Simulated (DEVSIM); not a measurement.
Model (solved in DEVSIM): 1D Poisson equation in equilibrium, Boltzmann statistics, complete ionisation; no quantum confinement or tunnelling. Metal contacts follow the ideal Schottky-Mott rule: no Fermi-level pinning, no interface dipoles.

Structure: Ni/ZrO2/n-Ge capacitor, at 300 K.

```
layer (left to right)  material  thickness (nm)  Nd (cm⁻³)
---------------------  --------  --------------  ---------
1                          ZrO2            3.70          -
2                            Ge             850     4.9e17
```

Metal gate on the left, work function 5.1 eV. Fixed charge at the semiconductor interface -4.5e10 cm⁻² (in units of +e); no interface traps.

This is a model device: material constants are rounded textbook-type values typed into the input, and sizes, dopings and lifetimes were drawn at random. Values at 300 K.

| parameter | ZrO2 | Ge |
|---|---|---|
| gap (eV) | 5.7 | 0.664 |
| affinity (eV) | 2.6 | 4 |
| permittivity | 25 | 16 |
| Nc (cm⁻³) | - | 1.04e19 |
| Nv (cm⁻³) | - | 6e18 |

One input was changed, with this effect: flat-band voltage 1.02 → 0.72 V; threshold voltage (band bending 2φF) 0.44 → 0.14 V; minimum of the low-frequency capacitance little changed (0.360 μF/cm²).

**Question.** Which change was it?
A. interface trap density 0 → 2e+12 cm^-2 eV^-1
B. gate work function 5.1 → 4.8 eV
C. substrate doping 4.9e+17 → 2.4e+17 cm^-3

**Answer.** B, gate work function 5.1 → 4.8 eV
